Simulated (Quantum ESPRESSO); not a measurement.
**Convergence study of shifted k-point meshes for GaP (R3m, 2 atoms in the cell)**

```
GaP
1.0
    1.93265    -1.11581     3.15600
    0.00000     2.23163     3.15600
   -1.93265    -1.11581     3.15600
Ga P
1 1
Cartesian
  0.00000   0.00000   0.05000
  0.00000   0.00000   2.36700
```

Method: PBE, GBRV 1.5 ultrasoft (PBE) pseudopotentials (plane waves; Quantum ESPRESSO).

Base settings: ecutwfc = 50 Ry; ecutrho = 250 Ry; occupations = smearing; smearing = fd; degauss = 0.00147 Ry; potentials = {Ga: ga_pbe_v1.4.uspp.F.UPF, P: p_pbe_v1.5.uspp.F.UPF}; K_POINTS = automatic 7 7 7 0 0 0; conv_thr = 1e-09 Ry.

Only quantities that move along the ladder and can be compared are tabulated.

The count of work is k-points × plane waves × bands × iterations; it is no time. Core times come from one kind of shared machine, to one figure; runs under 30 s give none.

The starting cell has typed, rounded lattice constants, without a prior relaxation at this level. Its lattice was rescaled by up to half a per cent. One atom was moved a little off its site on purpose.

Steps (K_POINTS): automatic 2 2 2 1 1 1; automatic 3 3 3 1 1 1; automatic 4 4 4 1 1 1; automatic 5 5 5 1 1 1; automatic 6 6 6 1 1 1; automatic 7 7 7 1 1 1; automatic 8 8 8 1 1 1; automatic 9 9 9 1 1 1; automatic 10 10 10 1 1 1; automatic 11 11 11 1 1 1; automatic 12 12 12 1 1 1; automatic 13 13 13 1 1 1; automatic 15 15 15 1 1 1; automatic 18 18 18 1 1 1; automatic 23 23 23 1 1 1.

Problem. What is the coarsest K_POINTS that holds the pressure within 0.1 GPa of the last step, with all finer ones?

Solution. automatic 3 3 3 1 1 1, at 0.0057 of the last step's count of work; the step before is off by 0.29 GPa.

Problem. What is the coarsest K_POINTS that holds the free energy within 2 meV/atom of the last step, with all finer ones?

Solution. automatic 4 4 4 1 1 1, at 0.0085 of the last step's count of work; the step before is off by 4.2 meV/atom.

Problem. What is the coarsest K_POINTS that holds the forces within 0.005 eV/Å of the last step, with all finer ones?

Solution. automatic 6 6 6 1 1 1, at 0.024 of the last step's count of work; the step before is off by 0.006 eV/Å.

| K_POINTS | free energy less the last step's (meV/atom) | pressure (GPa) | largest difference of a force vector from the last step's (eV/Å) | count of work / last | core time / last (rough) |
|---|---|---|---|---|---|
| automatic 2 2 2 1 1 1 | 54.41 | 2.01 | 0.596 | 0.0017 | – |
| automatic 3 3 3 1 1 1 | 4.20 | 1.73 | 0.126 | 0.0057 | – |
| automatic 4 4 4 1 1 1 | 0.41 | 1.64 | 0.031 | 0.0085 | – |
| automatic 5 5 5 1 1 1 | 0.06 | 1.73 | 0.006 | 0.016 | – |
| automatic 6 6 6 1 1 1 | 0.04 | 1.67 | 0.000 | 0.024 | – |
| automatic 7 7 7 1 1 1 | 0.04 | 1.73 | 0.001 | 0.038 | – |
| automatic 8 8 8 1 1 1 | 0.02 | 1.71 | 0.001 | 0.051 | 0.07 |
| automatic 9 9 9 1 1 1 | 0.01 | 1.75 | 0.001 | 0.074 | 0.09 |
| automatic 10 10 10 1 1 1 | 0.01 | 1.72 | 0.000 | 0.094 | 0.1 |
| automatic 11 11 11 1 1 1 | 0.01 | 1.72 | 0.000 | 0.13 | 0.1 |
| automatic 12 12 12 1 1 1 | 0.00 | 1.70 | 0.000 | 0.16 | 0.2 |
| automatic 13 13 13 1 1 1 | 0.00 | 1.70 | 0.000 | 0.20 | 0.3 |
| automatic 15 15 15 1 1 1 | 0.00 | 1.73 | 0.000 | 0.30 | 0.4 |
| automatic 18 18 18 1 1 1 | 0.00 | 1.72 | 0.000 | 0.49 | 0.6 |
| automatic 23 23 23 1 1 1 | 0.00 | 1.72 | 0.000 | 1.0 | 1 |
